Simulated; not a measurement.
Band structure of TiTe2 (P1, 3 atoms in the cell).

```xyz
3
Lattice="3.8242 0.0000 0.0000 -1.9121 3.3119 0.0000 0.0000 0.0000 6.7183" Properties=species:S:1:pos:R:3 pbc="T T T"
Ti    -0.0173     0.0028    -0.0011
Te     1.9251     1.0955     5.0386
Te     0.0044     2.2135     1.6808
```

Level of theory: PBE (plane waves, PAW).

Settings: basis.ecutwfc = 420 eV; kpoints.mp_grid.grid = 6 6 3; hamiltonian.xc = pbe; hamiltonian.pseudopotentials = {kind: paw} (the program's default PAW files); scf.occupations.method = gaussian; scf.occupations.width = 0.136 eV; kpoints.band_path.npoints = 8.

The starting cell comes from a database of computed structures (which also holds hypothetical and non-ambient phases and stackings), without a prior relaxation at this level. Its atoms were displaced at random from the sites of space group no. 164. Spin-orbit coupling is off. Spin polarisation is off, so a magnetic state, if there is one, cannot be reached.

Levels in eV from the Fermi level, bands 19 to 26:
| point | 19 | 20 | 21 | 22 | 23 | 24 | 25 | 26 |
|---|---|---|---|---|---|---|---|---|
| Γ | -1.75 | 0.26 | 0.34 | 0.35 | 0.41 | 0.92 | 0.93 | 3.10 |
| M | -2.46 | -2.32 | -1.82 | -1.09 | 0.05 | 1.07 | 1.37 | 2.47 |
| K | -3.54 | -2.37 | -2.24 | -2.22 | 0.87 | 1.32 | 1.33 | 2.07 |
| A | -1.71 | -1.71 | 0.33 | 0.34 | 0.73 | 0.74 | 0.96 | 3.38 |
| L | -2.32 | -1.99 | -1.14 | -0.77 | -0.19 | 1.06 | 1.35 | 2.71 |
| H | -3.71 | -2.94 | -1.74 | -1.72 | 0.88 | 1.01 | 1.01 | 2.79 |

Bands cross the Fermi level along this path, so the cell is metallic at this level.

Keys are those of the program.
